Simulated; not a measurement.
Worked example: zone-centre phonon calculation of Cd3Pt (I4/mmm, 4 atoms in the cell).

Method: LDA (PW92), default PAW files made with PBE (plane waves).

```xyz
4
Lattice="-2.0864 2.0864 4.3373 2.0864 -2.0864 4.3373 2.0864 2.0864 -4.3373" Properties=species:S:1:pos:R:3 pbc="T T T"
Cd     0.0000     2.0864     2.1686
Cd     2.0864     0.0000     2.1686
Cd     0.0000     0.0000     4.3373
Pt     0.0000     0.0000     0.0000
```

Reference input (self-consistent single point, DFT, LDA (PW92), plane waves, default PAW files made with PBE): basis.ecutwfc = 30.9 Ry; kpoints.mp_grid.grid = 11 11 11; hamiltonian.xc = lda; hamiltonian.pseudopotentials = {kind: paw} (the program's default PAW files); scf.occupations.method = fermi_dirac; scf.occupations.width = 0.0073 Ry. This run's input differs from it in these lines:

Input:
```diff
@@ -15,3 +15,3 @@
   mp_grid:
-    grid: [11, 11, 11]
+    grid: [5, 5, 5]
 hamiltonian:
@@ -24,6 +24,4 @@
     width: 0.0073 Ry
-output:
-  forces: true
-  eigenvalues: true
-  stress: true
+phonons:
+  method: dfpt
```

Output (repeated stretches shortened):

```
SCF iter   1: F=—  HF=-36599.465882 eV  |F-HF|=—  |Δ(HF+E_count)|=         —  Δρ=1.23e-2  dr2=1.31e-1  ethr=1.77e-3  ⟨swp⟩=6.3  Hψ=4341  notcnv=0  defer=15
all-band conjugate gradients solve this SCF's bands
preconditioner: auto → Kerker (q_TF=auto, 2.743 Å⁻¹)
SCF iter   2: F=—  HF=-36599.437671 eV  |F-HF|=—  |Δ(HF+E_count)|=   2.82e-2  Δρ=4.15e-3  dr2=9.50e-3  ethr=1.68e-4  ⟨swp⟩=2.3  Hψ=1787  notcnv=0  defer=19
   [... lines left out ...]
SCF iter   9: F=—  HF=-36599.435335 eV  |F-HF|=—  |Δ(HF+E_count)|=   2.51e-9  Δρ=8.76e-7  dr2=4.51e-10  ethr=1.45e-11  ⟨swp⟩=2.3  Hψ=1757  notcnv=0  defer=19
SCF iter  10: F=—  HF=-36599.435335 eV  |F-HF|=—  |Δ(HF+E_count)|=  1.16e-10  Δρ=3.88e-7  dr2=8.82e-11  ethr=1.00e-12  ⟨swp⟩=2.0  Hψ=1903  notcnv=0  defer=19
SCF iter  11: F=—  HF=-36599.435335 eV  |F-HF|=—  |Δ(HF+E_count)|=  1.46e-11  Δρ=1.23e-7  dr2=1.06e-11  ethr=1.00e-12  ⟨swp⟩=1.0  Hψ=1222  notcnv=0  defer=19
SCF iter  12: F=-36599.435335 eV  HF=-36599.435335 eV  |F-HF|=7.28e-12  |Δ(HF+E_count)|=  7.28e-12  Δρ=2.98e-8  dr2=8.08e-13  ethr=1.00e-12  ⟨swp⟩=9.3  Hψ=5081  notcnv=0
SCF 1 converged in 12 iterations: F = -36599.435335 eV  dr2 = 8.08e-13
DFPT response loops at Γ: preconditioner auto → Kerker (q_TF=auto, 2.743 Å⁻¹) (partly filled bands, converged f_vac=0.000) …
Free energy (F): -36599.435335 eV
Internal energy: -36599.404913 eV  (E = F + TS)
E sigma→0 (E₀):  -36599.420124 eV
Entropy (-TS):   -0.030421 eV (-7.605 meV/atom)
Fermi energy:    16.745753 eV
--- Phonons (Γ-DFPT): 6 representative perturbations + reference, on 27 of 125 k-points (Σ response iterations 18) ---
  k mesh reduced under 4 symmetry operations, with k and −k counted as one. Each operation leaves every solved displacement unchanged or reverses it
  ASR residual: 2.924e-4 → 0.000e0 eV/Å²; symmetrization residual: 2.965e-5 eV/Å²
  ASR residual per site (eV/Å²): 8.98e-5 8.98e-5 1.13e-4 2.92e-4
  Γ frequencies (cm⁻¹): 0.00 0.00 0.00 54.72 64.00 64.00 77.99 95.57 95.57 124.35 124.35 136.02
  non-analytic LO–TO correction: not included (Born effective charges unavailable; polar crystals: no LO–TO splitting at Γ)
```

The run converged in 12 iterations. 

Summary of the result:
| Property | Result |
|---|---|
| Free energy E − TS (on the zero of these files) | -36599.4353 eV |
| Fermi level (on the code's own zero) | 16.75 eV |
| Zone-centre frequencies (cm⁻¹; negative means imaginary) | 0, 0, 0, 55, 64, 64, 78, 96, 96, 124, 124, 136 |

The starting cell comes from a database of computed structures (which also holds hypothetical and non-ambient phases and stackings), without a prior relaxation at this level. Its lattice was rescaled by up to half a per cent. In LDA this cell is stretched: the reference input gives a pressure of about -8.7 GPa, so the frequencies are not those of the LDA equilibrium cell. The 5 × 5 × 5 mesh is also coarse for a metal, and the frequencies are not shown to be converged with it. Spin polarisation is off.

Cost on one core of a shared machine: roughly 90 s.
